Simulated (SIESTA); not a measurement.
Short convergence ladders for the (110) slab of LuAu (cut from a parent of space group no. 221; 6 atoms in the cell)

```xyz
6
Lattice="3.5141 0.0000 0.0000 0.0000 4.9697 0.0000 0.0000 0.0000 18.9697" Properties=species:S:1:pos:R:3 pbc="T T T"
Lu     1.7571     2.4849     7.0000
Au     0.0000     0.0000     7.0000
Lu     1.7571     0.0000     9.4848
Au     0.0000     2.4849     9.4848
Lu     1.7571     2.4849    11.9697
Au     0.0000     0.0000    11.9697
```

Base method: GGA PBEsol, numerical atomic orbitals TZP, PseudoDojo PBEsol standard norm-conserving potentials (rewritten from UPF to PSML) run with SIESTA 5.4.2.

Base settings: XC.functional = GGA; XC.authors = PBEsol; potentials = PseudoDojo PBEsol standard; PAO.BasisSize = TZP; PAO.EnergyShift = 0.01 Ry; MeshCutoff = 350 Ry; kgrid.MonkhorstPack = 4 3 1; OccupationFunction = FD; ElectronicTemperature = 100 meV; MaxSCFIterations = 150.

Core times come from one kind of shared machine, to one figure; runs under 30 s give none.

**The vacuum**

The mesh stays at the base's, so the ladder's end is converged at best in this setting alone.

Only quantities that move along the ladder and can be compared are tabulated; forces are left out, as grid noise moves with the cell.

```tsv
vacuum between outermost atoms (Å)	free energy less the last step's (meV/atom)	core time / last (rough)
3.0	-435.63	1
5.0	-83.20	1
7.0	-1.02	1
10.0	0.31	1.0
14.0	-0.04	1
30.0	0.00	1
```

Smallest vacuum between outermost atoms (Å) that holds the free energy within 0.5 meV/atom of the last step, with all finer ones: 10.0; the step before is off by 1.0 meV/atom.

**The k-point mesh**

Only quantities that move along the ladder and can be compared are tabulated.

```csv
kgrid.MonkhorstPack,free energy less the last step's (meV/atom),largest difference of a force vector from the last step's (eV/Å),core time / last (rough)
2 2 1,-1.74,0.252,0.3
3 3 1,65.57,0.250,0.4
4 3 1,-3.01,0.123,0.4
6 4 1,-3.86,0.041,0.3
24 17 1,0.00,0.000,1
```

Coarsest kgrid.MonkhorstPack that holds the forces within 0.02 eV/Å: not settled: the last two steps still differ by 0.041 eV/Å, over half the tolerance, so the ladder does not show it.

Coarsest kgrid.MonkhorstPack that holds the free energy within 5 meV/atom: not settled: the last two steps still differ by 3.9 meV/atom, over half the tolerance, so the ladder does not show it.

**The cutoff of the real-space grid**

The mesh stays at the base's, so the ladder's end is converged at best in this setting alone.

Only quantities that move along the ladder and can be compared are tabulated.

```tsv
MeshCutoff	free energy less the last step's (meV/atom)	core time / last (rough)
175 Ry (179 Ry used)	-22.85	0.3
245 Ry (249 Ry used)	-9.25	0.4
350 Ry (358 Ry used)	-3.60	0.6
420 Ry (442 Ry used)	-1.55	0.7
700 Ry (716 Ry used)	0.00	1
```

State of the free energy at the end of the ladder: still drifting one way, by 3.6 meV/atom over the last two steps, so the last step is no safe reference.

On the base run: the starting cell comes from a database of computed structures (which also holds hypothetical and non-ambient phases and stackings), without a prior relaxation at this level. The slab is cut from that crystal, and its faces are unrelaxed. Its lattice was rescaled by up to half a per cent. Values carry the incompleteness of an atom-centred basis. Without a gap this mesh is coarse (it stands for a supercell whose shortest in-plane vector is 14 Å).
